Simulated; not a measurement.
# A computed series for ZnS: response to strain

The parent structure is ZnS in the zinc blende structure (space group F-43m, No. 216; a = 5.4434 Å). Axes: x, y, z lie along the cube axes.

Strains are applied to the cell and any free atomic positions relax; under biaxial strain the out-of-plane vector relaxes too.

Level of theory: Kohn–Sham DFT with the PBE functional, run with PAW and 420 eV plane waves, scalar-relativistic without spin-orbit coupling.

Candidates:
(a) biaxial strain +0.42 %, plane normal [111], relaxed out of plane
(b) biaxial strain −2.50 %, plane normal [111], relaxed out of plane
(c) biaxial strain −0.42 %, plane normal [111], relaxed out of plane

Question: Order them by out-of-plane strain, highest first.

Answer: (b) biaxial strain −2.50 %, plane normal [111], relaxed out of plane (+1.54 %), (c) biaxial strain −0.42 %, plane normal [111], relaxed out of plane (+0.26 %), (a) biaxial strain +0.42 %, plane normal [111], relaxed out of plane (-0.24 %)

Stability against distortions was not tested.
